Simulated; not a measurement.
System: Br vacancy in CaBr2 (Pnnm) (charge state +1). Method: PBE, PAW (plane waves to 420 eV).

48-site cell at the relaxed PBE lattice, the Γ point alone, smearing 0.01 eV, spin-restricted, no finite-size correction. Energies are static. The charge state is imposed; whether it is stable for some Fermi level was not computed. Forms of the defect that were not tried may lie lower.

Barriers: single points on a 2×2×2 k-point mesh shifted by half a step at the bands' geometries (they differ from the bands' own by up to 0.08 eV, and are uncertain by about as much).

The step: a nearby Br atom hops onto the vacant site. Atoms about the jump, Cartesian Å from the middle of the jump, before and after:

| atom | x0 | y0 | z0 | x1 | y1 | z1 |
|---|---|---|---|---|---|---|
| Br1 | -1.85 | 1.21 | 0.00 | 1.85 | -1.21 | 0.00 |
| Ca2 | -0.03 | 3.51 | 0.00 | 0.18 | 3.74 | 0.00 |
| Ca3 | -0.18 | -3.74 | 0.00 | 0.03 | -3.51 | 0.00 |
| Br4 | 1.47 | 2.17 | -2.16 | 1.30 | 2.17 | -2.13 |
| Br5 | 1.47 | 2.17 | 2.16 | 1.30 | 2.17 | 2.13 |
| Br6 | -1.30 | -2.17 | -2.13 | -1.47 | -2.17 | -2.16 |
| Br7 | -1.30 | -2.17 | 2.13 | -1.47 | -2.17 | 2.16 |

Q: Give the saddle-point geometry and the barrier.

A: 
```csv
atom,x,y,z
Br1,0.01,0.02,-0.03
Ca2,0.31,3.21,-0.02
Ca3,-0.31,-3.22,-0.02
Br4,1.76,2.51,-2.42
Br5,1.75,2.50,2.39
Br6,-1.75,-2.48,-2.41
Br7,-1.74,-2.47,2.38
```
It lies 0.90 eV above the start and 0.90 eV above the end. The saddle point's order was not checked, and it lies on a symmetry element of the cell, where a band can be held.
